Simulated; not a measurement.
```xyz
28
Lattice="4.2148 0.0000 0.0000 0.0000 5.9557 0.0000 0.0000 0.0000 30.0975" Properties=species:S:1:pos:R:3 pbc="T T T"
Cd     0.0000    -0.1253    -0.0646
Se     2.1074     1.4754     0.0241
Cd     2.1074     2.8526     2.3172
Se     0.0000     4.4533     2.2285
Hg     0.0000    -0.0129     4.4621
S      2.1074     1.4905     4.4690
Hg     2.1074     2.9883     6.5830
S      0.0000     4.4849     6.5972
Hg     0.0000     0.0114     8.7266
S      2.1074     1.5128     8.7160
Hg     2.1074     2.9839    10.8470
S      0.0000     4.4887    10.8517
Hg     0.0000     0.0067    12.9821
S      2.1074     1.5117    12.9785
Hg     2.1074     2.9843    15.1083
S      0.0000     4.4893    15.1112
Hg     0.0000     0.0065    17.2418
S      2.1074     1.5114    17.2389
Hg     2.1074     2.9846    19.3681
S      0.0000     4.4895    19.3716
Hg     0.0000     0.0061    21.5032
S      2.1074     1.5108    21.4984
Hg     2.1074     2.9893    23.6235
S      0.0000     4.4907    23.6341
Hg     0.0000     0.0105    25.7671
S      2.1074     1.5070    25.7529
Hg     2.1074     2.9650    27.8880
S      0.0000     4.4684    27.8812
```

Level of theory: PBE (plane waves to 420 eV, PAW). Spin–orbit coupling is left out; with elements this heavy it can move edges by tenths of an eV. Its k-point mesh 7×5×1, Fermi–Dirac width 0.01 eV.

### Question
This cell holds two materials in layers. Name them, and give its gap.

### Answer
A (110) superlattice of 2 layers of CdSe and 12 of HgS (both in the zinc blende type), in-plane lattice that of InP; the cell holds Cd2Se2Hg12S12 (CdSe and HgS held in this type, which need not be the stable form).
The strain of bulk CdSe held on this lattice, in plane and along the normal is -3.80 and -3.88 %, then +3.92 %, the strain of bulk HgS held on this lattice, in plane and along the normal comes out as -0.52 and -0.60 %, then +0.56 % and the PBE gap of the superlattice over the mesh and listed points off it comes out as under 0.05 eV, a closing that PBE's small gaps can cause.
